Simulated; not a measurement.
# Report: zincblende ZnTe (F-43m), hydrostatic pressure

Cell and atoms are relaxed with r2SCAN to each stress (compression positive); bands and masses by r2SCAN with spin-orbit coupling, rigid bands (plane waves, PAW).

```xyz
2
Lattice="0.0000 3.0568 3.0568 3.0568 0.0000 3.0568 3.0568 3.0568 0.0000" Properties=species:S:1:pos:R:3 pbc="T T T"
Zn     3.0568     3.0568     3.0568
Te     1.5284     1.5284     1.5284
```

| stress (GPa) | ln(V/V₀) (%) | gap (eV) | mean mₑ* |
|---|---|---|---|
| -2.00 | 4.43 | 1.305 | 0.108 |
| 0 | 0 | 1.522 | 0.118 |
| 2.00 | -3.67 | 1.708 | 0.125 |
| 5.00 | -8.31 | 1.950 | 0.160 |
| 10.00 | -14.47 | 1.952 | 0.35 |

 Masses are conductivity masses at 300 K in electron masses, harmonic means over x, y and z.

**Question.** Estimate the bulk modulus from the two loads next to zero.

**Answer.** B ≈ −Δp/Δln V = 4.00 GPa/8.10 % = 49 GPa (r2SCAN), a mean over this interval.

**Question.** How fast does the gap move on either side of zero load?

**Answer.** Under tension, (1.305 − 1.522) eV over -2.00 GPa = 109 meV/GPa, or about -4.9 eV per unit ln V; under compression, (1.708 − 1.522) eV over 2.00 GPa = 93 meV/GPa, or about -5.1 eV per unit ln V. The two slopes part by 16 meV/GPa; gaps are resolved to about 0.01 eV, which allows 10 meV/GPa, so they differ. Between 5.00 and 10.00 GPa the mean electron mass goes from 0.160 to 0.35, the mark of other valleys taking the electrons.

Masses are those of dilute carriers in rigid bands with one relaxation time, without polarons. Third decimals of gaps are kept for the arithmetic. Every relaxation keeps the zincblende phase (space group F-43m under this load), so a transition, a distortion that breaks the symmetry or fracture can't show.
